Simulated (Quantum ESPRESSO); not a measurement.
**Quantum ESPRESSO run on In3GaN4 (P6_3mc, 16 atoms in the cell): self-consistent single point**

Computed with LDA (PW92), PseudoDojo standard norm-conserving (LDA) pseudopotentials (plane waves; Quantum ESPRESSO).

Input as run:

```fortran
&CONTROL
 calculation = 'scf',
 prefix = 'scf',
 outdir = './tmp',
 pseudo_dir = './',
 verbosity = 'high',
 tprnfor = .true.,
 tstress = .true.,
/
&SYSTEM
 ibrav = 0,
 celldm(1) = 13.3375287375,
 nat = 16,
 ntyp = 3,
 ecutwfc = 85,
 occupations = 'smearing',
 smearing = 'gaussian',
 degauss = 0.0036749,
/
&ELECTRONS
 conv_thr = 1.0d-9,
 mixing_beta = 0.7,
/
ATOMIC_SPECIES
In   114.8180  In.upf
Ga    69.7230  Ga.upf
N     14.0070  N.upf
CELL_PARAMETERS {alat}
   1.0000000000     0.0000000000     0.0000000000
  -0.5000000000     0.8660254038     0.0000000000
   0.0000000000     0.0000000000     0.8130422338
ATOMIC_POSITIONS {angstrom}
In   -1.7333183641    5.0756216754    2.8639126867
In    1.7956397647    1.0367131015    5.7331046867
In    0.0000000000    2.0734262030    2.8639126867
In    5.2622764929    1.0367131015    5.7331046867
In    1.7333183641    5.0756216754    2.8639126867
In    3.5289581288    4.0389085739    5.7331046867
Ga    3.5289581288    2.0374449256    2.8656342019
Ga    0.0000000000    4.0748898513    5.7348262019
N    -1.6555048374    5.0306960148    5.0828883957
N     1.8734532914    1.0816387621    2.2136963957
N     0.0000000000    2.1632775242    5.0828883957
N     5.1844629662    1.0816387621    2.2136963957
N     1.6555048374    5.0306960148    5.0828883957
N     3.5289581288    3.9490572526    2.2136963957
N     3.5289581288    2.0374449256    4.8550745509
N     0.0000000000    4.0748898513    1.9858825509
K_POINTS {automatic}
5 5 5  0 0 0
```

Log, with long lists cut:

```
     Message from routine setup:
     using ibrav=0 with symmetry is DISCOURAGED, use correct ibrav instead
     G-vector sticks info
     --------------------
     sticks:   dense  smooth     PW     G-vecs:    dense   smooth      PW
     Sum        4177    4177   1135               176931   176931   24879

     bravais-lattice index     =            0
     lattice parameter (alat)  =      13.3375  a.u.
     unit-cell volume          =    1670.5899 (a.u.)^3
     number of atoms/cell      =           16
     number of atomic types    =            3
     number of electrons       =       144.00
     number of Kohn-Sham states=           86
     kinetic-energy cutoff     =      85.0000  Ry
     charge density cutoff     =     340.0000  Ry
     scf convergence threshold =      1.0E-09
     mixing beta               =       0.7000
     number of iterations used =            8  plain     mixing
     Exchange-correlation= SLA  PW   NOGX NOGC
                           (   1   4   0   0   0   0   0)

     crystal axes: (cart. coord. in units of alat)
               a(1) = (   1.000000   0.000000   0.000000 )
               a(2) = (  -0.500000   0.866025   0.000000 )
               a(3) = (   0.000000   0.000000   0.813042 )

     reciprocal axes: (cart. coord. in units 2 pi/alat)
               b(1) = (  1.000000  0.577350 -0.000000 )
               b(2) = (  0.000000  1.154701  0.000000 )
               b(3) = (  0.000000 -0.000000  1.229948 )

     ./In.upf
     Pseudo is Norm-conserving + core correction, Zval = 13.0
     Using radial grid of 1894 points,  6 beta functions with:

     ./Ga.upf
     Pseudo is Norm-conserving + core correction, Zval = 13.0
     Using radial grid of 1858 points,  6 beta functions with:

     ./N.upf
     Pseudo is Norm-conserving + core correction, Zval =  5.0
     Using radial grid of 1058 points,  4 beta functions with:

     atomic species   valence    mass     pseudopotential
   [... lines left out ...]
        k(    2) = (   0.0000000   0.0000000   0.2459897), wk =   0.0320000
        k(    3) = (   0.0000000   0.0000000   0.4919794), wk =   0.0320000
        k(    4) = (   0.0000000   0.2309401   0.0000000), wk =   0.0960000
        k(    5) = (   0.0000000   0.2309401   0.2459897), wk =   0.1920000
        k(    6) = (   0.0000000   0.2309401   0.4919794), wk =   0.1920000
        k(    7) = (   0.0000000   0.4618802   0.0000000), wk =   0.0960000
        k(    8) = (   0.0000000   0.4618802   0.2459897), wk =   0.1920000
        k(    9) = (   0.0000000   0.4618802   0.4919794), wk =   0.1920000
        k(   10) = (   0.2000000   0.3464102   0.0000000), wk =   0.0960000
        k(   11) = (   0.2000000   0.3464102   0.2459897), wk =   0.1920000
        k(   12) = (   0.2000000   0.3464102   0.4919794), wk =   0.1920000
        k(   13) = (   0.2000000   0.5773503   0.0000000), wk =   0.0960000
        k(   14) = (   0.2000000   0.5773503   0.2459897), wk =   0.1920000
        k(   15) = (   0.2000000   0.5773503   0.4919794), wk =   0.1920000

     Dense  grid:   176931 G-vectors     FFT dimensions: (  80,  80,  64)

     Initial potential from superposition of free atoms

     starting charge     143.9784, renormalised to     144.0000
     Self-consistent Calculation

     iteration #  1     ecut=    85.00 Ry     beta= 0.70
     Davidson diagonalization with overlap

---- Real-time Memory Report at c_bands before calling an iterative solver
           683 MiB given to the printing process from OS
           624 MiB allocation reported by mallinfo(arena+hblkhd)
------------------
     ethr =  1.00E-02,  avg # of iterations =  3.0

     total energy              =   -1263.90569644 Ry
     estimated scf accuracy    <       4.70579830 Ry

     iteration #  2     ecut=    85.00 Ry     beta= 0.70
     Davidson diagonalization with overlap

---- Real-time Memory Report at c_bands before calling an iterative solver
           765 MiB given to the printing process from OS
           675 MiB allocation reported by mallinfo(arena+hblkhd)
------------------
     ethr =  3.27E-03,  avg # of iterations =  3.3

     total energy              =   -1265.03785621 Ry
     estimated scf accuracy    <       7.97188703 Ry

     iteration #  3     ecut=    85.00 Ry     beta= 0.70
   [... lines left out ...]
------------------
     ethr =  3.27E-03,  avg # of iterations =  2.0

     total energy              =   -1266.30237649 Ry
     estimated scf accuracy    <       0.12375705 Ry

   [... 8 blocks of this kind left out ...]

     iteration # 12     ecut=    85.00 Ry     beta= 0.70
     Davidson diagonalization with overlap

---- Real-time Memory Report at c_bands before calling an iterative solver
           854 MiB given to the printing process from OS
           719 MiB allocation reported by mallinfo(arena+hblkhd)
------------------
     ethr =  3.66E-10,  avg # of iterations =  2.0

     total energy              =   -1266.36780231 Ry
     estimated scf accuracy    <       0.00000001 Ry

     iteration # 13     ecut=    85.00 Ry     beta= 0.70
     Davidson diagonalization with overlap

---- Real-time Memory Report at c_bands before calling an iterative solver
           854 MiB given to the printing process from OS
           719 MiB allocation reported by mallinfo(arena+hblkhd)
------------------
     ethr =  9.91E-12,  avg # of iterations =  5.0
     End of self-consistent calculation

          k = 0.0000 0.0000 0.0000 ( 22081 PWs)   bands (ev):

    -6.0005  -5.9620  -5.8750  -5.8534  -5.8534  -5.7907  -5.7907  -5.6926
    -4.8934  -4.8727  -4.8727  -4.8676  -4.8638  -4.8638  -4.8447  -4.8447
    -4.8360  -4.8360  -4.6210  -4.6043  -4.6021  -4.6021  -4.5974  -4.5974
    -4.5542  -4.5241  -4.5241  -4.5145  -4.4925  -4.4925  -4.4783  -4.4783
    -4.3984  -4.3970  -4.3970  -4.3957  -4.3957  -4.3602  -4.3602  -4.3312
    -4.2861  -2.8486  -2.8486  -2.8475  -2.7366  -2.3740  -2.3740  -2.2344
     2.6299   2.7487   3.4271   3.4271   3.8483   4.1712   4.1712   4.8611
     5.3838   5.3838   6.2314   6.2314   6.5720   6.8007   6.9368   6.9368
     7.4781   7.4781   7.8795   7.9515   7.9515   8.4037   8.5039   8.5681
     8.5681  11.1915  12.1030  12.1030  12.5187  12.5645  12.9449  12.9449
    13.5501  13.8977  13.8977  14.6938  14.6938  15.3874

     occupation numbers
     1.0000   1.0000   1.0000   1.0000   1.0000   1.0000   1.0000   1.0000
     1.0000   1.0000   1.0000   1.0000   1.0000   1.0000   1.0000   1.0000
     1.0000   1.0000   1.0000   1.0000   1.0000   1.0000   1.0000   1.0000
     1.0000   1.0000   1.0000   1.0000   1.0000   1.0000   1.0000   1.0000
     1.0000   1.0000   1.0000   1.0000   1.0000   1.0000   1.0000   1.0000
     1.0000   1.0000   1.0000   1.0000   1.0000   1.0000   1.0000   1.0000
     1.0000   1.0000   1.0000   1.0000   1.0000   1.0000   1.0000   1.0000
     1.0000   1.0000   1.0000   1.0000   1.0000   1.0000   1.0000   1.0000
     1.0000   1.0000   1.0000   1.0000   1.0000   1.0000   0.9802   0.5956
     0.5956   0.0000   0.0000   0.0000   0.0000   0.0000   0.0000   0.0000
     0.0000   0.0000   0.0000   0.0000   0.0000   0.0000

          k = 0.0000 0.0000 0.2460 ( 22088 PWs)   bands (ev):

    -5.9948  -5.9629  -5.8455  -5.8361  -5.8361  -5.7841  -5.7841  -5.6895
    -4.8692  -4.8692  -4.8661  -4.8661  -4.8595  -4.8411  -4.8411  -4.8380
    -4.8380  -4.8223  -4.6124  -4.6124  -4.6116  -4.6116  -4.6044  -4.6020
    -4.5824  -4.5233  -4.5233  -4.4833  -4.4833  -4.4658  -4.4658  -4.4531
   [... lines left out ...]
     the Fermi energy is     8.5767 ev
!    total energy              =   -1266.36780231 Ry
   [... lines left out ...]
     atom    4 type  1   force =    -0.00280991    0.00162230   -0.00204733
     atom    5 type  1   force =    -0.00280991   -0.00162230   -0.00204733
     atom    6 type  1   force =     0.00000000   -0.00324460   -0.00204733
     atom    7 type  2   force =     0.00000000    0.00000000    0.00244338
     atom    8 type  2   force =     0.00000000    0.00000000    0.00244338
     atom    9 type  3   force =    -0.00080309    0.00046366   -0.00049827
     atom   10 type  3   force =    -0.00080309   -0.00046366   -0.00049827
     atom   11 type  3   force =     0.00000000   -0.00092733   -0.00049827
     atom   12 type  3   force =     0.00080309   -0.00046366   -0.00049827
     atom   13 type  3   force =     0.00080309    0.00046366   -0.00049827
     atom   14 type  3   force =    -0.00000000    0.00092733   -0.00049827
     atom   15 type  3   force =     0.00000000    0.00000000    0.00519340
     atom   16 type  3   force =    -0.00000000   -0.00000000    0.00519340

     Total force =     0.012683     Total SCF correction =     0.000034

          total   stress  (Ry/bohr**3)                   (kbar)     P=     -130.67
  -0.00088463   0.00000000   0.00000000         -130.13        0.00        0.00
   0.00000000  -0.00088463  -0.00000000            0.00     -130.13       -0.00
   0.00000000  -0.00000000  -0.00089564            0.00       -0.00     -131.75

   JOB DONE.
```

The run converged in 13 iterations.

The starting cell comes from a database of computed structures (which also holds hypothetical and non-ambient phases and stackings), without a prior relaxation at this level. Its lattice was rescaled by a random factor within 2.5 % of one. With a pressure of about -13 GPa the cell is away from its equilibrium volume at this level. The run gives no clean gap (levels at the Fermi energy touch, overlap or are partly filled at this smearing), which alone does not show that the compound is a metal.

Cost on one core of a shared machine: roughly 20 min.
